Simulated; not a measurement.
## Step by step: formation energy of WB (rock salt, Fm-3m) from the elements

This concerns the formation energy of WB (rock salt, Fm-3m) from the elements. Reaction: B (R-3m) + W (bcc) → WB (rock salt). The sign is products less reactants. The value is per atom of the solid.

WB (rock salt, Fm-3m), 2 atoms in the cell; this is a structure built by hand that this text hasn't matched to a measured one; spin state with PBE: run without spin. Conventional cell: a = 4.4701 Å, b = 4.4701 Å, c = 4.4701 Å, α = 90.00°, β = 90.00°, γ = 90.00°.

The program with PAW potentials; structures come from PBE relaxations, nuclei static, no net charge. The program runs with its default PAW set. Other levels take these structures. The lattices are those relaxed with PBE, so at other levels the solids can be strained, which adds to the spread. A dispersion term (D3(BJ), or D4 for r2SCAN) was computed beside these levels and is taken off wherever the name lacks it. Spin-orbit coupling is left out.

Total energies of the cells in eV, at zero smearing width. They compare only within one column; the weights balance every element.

```tsv
cell	atoms	weight	PBE	PBEsol
WB (rock salt)	2	+12	-10541.02988	-10409.55504
B (R-3m)	12	−1	-1870.97243	-1832.00846
W (bcc)	1	−12	-10384.82305	-10256.55375
```

PBE: 12 × (-10541.02988) − (-1870.97243) − 12 × (-10384.82305) = -3.510 eV; dividing by 24 atoms gives -0.15 eV/atom.

PBEsol: 12 × (-10409.55504) − (-1832.00846) − 12 × (-10256.55375) = -4.007 eV; dividing by 24 atoms gives -0.17 eV/atom.

What follows from the PBE value: A formula unit of WB has 2 atoms, so it forms with -0.1462 × 2 = -0.292 eV, or -28.2 kJ/mol at 96.485 kJ/mol per eV.
